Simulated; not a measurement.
We look at the energy of the reaction between neutral defects in Al (fcc, Fm-3m). Reaction: cell B → cell A + Al (fcc). The sign is products less reactants.

Cell A: a supercell of 64 sites of Al (fcc, Fm-3m) with one empty Al site amid 11 Al and the Co; Co on an Al site (11 Al at 2.62–2.81 Å); the closest two of these centres are 3.0 Å apart; spin state with PBE: no moments, k-point mesh 4×4×4.
```xyz
63
Lattice="11.4300 0.0000 0.0000 5.7150 9.8987 0.0000 5.7150 3.2996 9.3325" Properties=species:S:1:pos:R:3 pbc="T T T"
Al     0.0018    -0.0031     0.0000
Al     1.4223     0.8280     2.3273
Al     2.8716     1.6254     4.6663
Al     4.2868     2.4818     7.0052
Al     1.4359     2.4801    -0.0111
Al     2.8432     3.3155     2.3361
Al    15.7021     4.1405     4.6694
Al     5.7260     4.9570     6.9947
Al     2.8685     4.9531    -0.0130
Al     4.2644     5.7768     2.3456
Al     5.7300     6.6052     4.6598
Al     7.1970     7.4340     6.9633
Al     4.2758     7.4264     0.0159
Al     5.6961     8.2465     2.3353
Al    18.6120     9.0799     4.6604
Al     8.5946     9.8955     6.9672
Al     2.8606     0.0103    -0.0159
Al     4.2779     0.8041     2.3654
Al    11.4055    11.5183     4.6721
Al     7.1553     2.4898     6.9973
Al     4.2939     2.4952    -0.0444
Al     5.7100     3.3082     2.3331
Al     7.1779     4.1603     4.6651
Al     8.5815     4.9684     6.9871
Al     5.7143     4.9447    -0.0199
Al     7.1610     5.7800     2.3425
Al     8.7751     6.7046     4.6146
Al    10.1143     7.4777     6.8015
Al     7.1422     7.4267     0.0000
Al     8.5501     8.2779     2.3262
Al    11.4160     9.9326     7.0063
Al     5.7062    -0.0076     0.0130
Al     7.1085     0.7837     2.3693
Al     8.5597     1.6398     4.6727
Al    10.0099     2.4949     6.9869
Al     7.1356     2.4664    -0.0053
Al     8.5752     3.2975     2.3454
Al    10.0469     4.1915     4.6641
Al    11.4352     4.9930     6.9312
Al     8.5725     4.9493     0.0000
Al    10.0456     5.7550     2.3740
Co    11.5246     6.4352     4.6663
Al    12.8531     7.3760     6.9586
Al    10.0056     7.4223     0.0199
Al    11.3269     8.1778     2.5311
Al    12.6661     8.9510     4.7179
Al    14.2739     9.8866     6.9901
Al     8.5642    -0.0034     0.0111
Al    15.7041    10.7178     2.3378
Al    17.1381    11.5687     4.6631
Al    12.8520     2.4950     6.9965
Al    10.0031     2.4714     0.0000
Al    11.4324     3.2736     2.3178
Al    12.8366     4.1628     4.6663
Al    14.3088     4.9342     7.0148
Al    11.4412     4.9522     0.0053
Al    12.8183     5.7916     2.4013
Al    14.2066     6.5931     4.6684
Al    15.7167     7.4206     6.9871
Al    12.8371     7.4276     0.0444
Al    14.2664     8.2506     2.3454
Al    15.6681     9.0621     4.6674
Al    17.1400     9.9073     6.9994
```

Cell B: a supercell of 64 sites of Al (fcc, Fm-3m) with Co on an Al site (12 Al at 2.78 Å); spin state with PBE: no moments, k-point mesh 4×4×4.
```
CELL_PARAMETERS angstrom
     11.42999     0.00000     0.00000
      5.71499     9.89866     0.00000
      5.71499     3.29955     9.33255
ATOMIC_POSITIONS crystal
  Al 0.00000 0.00000 0.00000
  Al 0.00000 0.00000 0.25045
  Al 0.00000 0.00000 0.50000
  Al 0.00000 0.00000 0.74955
  Al 0.00000 0.25045 0.00000
  Al 0.99783 0.25109 0.25109
  Al 0.99783 0.25109 0.49999
  Al 0.00000 0.25045 0.74955
  Al 0.00000 0.50000 0.00000
  Al 0.99783 0.49999 0.25109
  Al 0.00000 0.50000 0.50000
  Al 0.00217 0.50001 0.74891
  Al 0.00000 0.74955 0.00000
  Al 0.00000 0.74955 0.25045
  Al 0.00217 0.74891 0.50001
  Al 0.00217 0.74891 0.74891
  Al 0.25045 0.00000 0.00000
  Al 0.25109 0.99783 0.25109
  Al 0.25109 0.99783 0.49999
  Al 0.25045 0.00000 0.74955
  Al 0.25109 0.25109 0.99783
  Al 0.25000 0.25000 0.25000
  Al 0.25109 0.25109 0.49999
  Al 0.24904 0.24904 0.75096
  Al 0.25109 0.49999 0.99783
  Al 0.25109 0.49999 0.25109
  Al 0.25720 0.50000 0.50000
  Al 0.25720 0.50000 0.74280
  Al 0.25045 0.74955 0.00000
  Al 0.24904 0.75096 0.24904
  Al 0.25720 0.74280 0.50000
  Al 0.24904 0.75096 0.75096
  Al 0.50000 0.00000 0.00000
  Al 0.49999 0.99783 0.25109
  Al 0.50000 0.00000 0.50000
  Al 0.50001 0.00217 0.74891
  Al 0.49999 0.25109 0.99783
  Al 0.49999 0.25109 0.25109
  Al 0.50000 0.25720 0.50000
  Al 0.50000 0.25720 0.74280
  Al 0.50000 0.50000 0.00000
  Al 0.50000 0.50000 0.25720
  Co 0.50000 0.50000 0.50000
  Al 0.50000 0.50000 0.74280
  Al 0.50001 0.74891 0.00217
  Al 0.50000 0.74280 0.25720
  Al 0.50000 0.74280 0.50000
  Al 0.50001 0.74891 0.74891
  Al 0.74955 0.00000 0.00000
  Al 0.74955 0.00000 0.25045
  Al 0.74891 0.00217 0.50001
  Al 0.74891 0.00217 0.74891
  Al 0.74955 0.25045 0.00000
  Al 0.75096 0.24904 0.24904
  Al 0.74280 0.25720 0.50000
  Al 0.75096 0.24904 0.75096
  Al 0.74891 0.50001 0.00217
  Al 0.74280 0.50000 0.25720
  Al 0.74280 0.50000 0.50000
  Al 0.74891 0.50001 0.74891
  Al 0.74891 0.74891 0.00217
  Al 0.75096 0.75096 0.24904
  Al 0.74891 0.74891 0.50001
  Al 0.75000 0.75000 0.75000
```

Reference: Al (fcc, Fm-3m), 64 atoms in the cell, the relaxed perfect crystal repeated, atoms not moved again, k-point mesh 4×4×4 on the run's own vectors.

All numbers come from an electronic-structure code, plane waves with PAW, the program's default PAW set, cutoff 420 eV. The structures are at rest with PBE, within the held lattices. Neutral cells; Fermi-Dirac smearing of at most 0.10 eV in the solids, energies taken to zero width. Larger cells are relaxed from a start prepared with the learned potential CHGNet, on a coarser mesh till forces fall under 0.03 eV/Å, which some starts already meet. A dispersion term (D3(BJ), or D4 for r2SCAN) was computed beside these levels and is taken off wherever the name lacks it. Nuclei at rest; no vibrational terms. No structure search was made; lower ones may exist. No correction for cell size. Cell A has symmetry Imm2 within 0.02 Å and got no random move, so less symmetric positions, which may lie lower, weren't tried. Cell B has symmetry Fm-3m within 0.02 Å and got no random move, so less symmetric positions, which may lie lower, weren't tried.

### Question
Estimate the value that PBE returns for this input.

### Answer
0.69 eV, for cell B → cell A + Al (fcc).
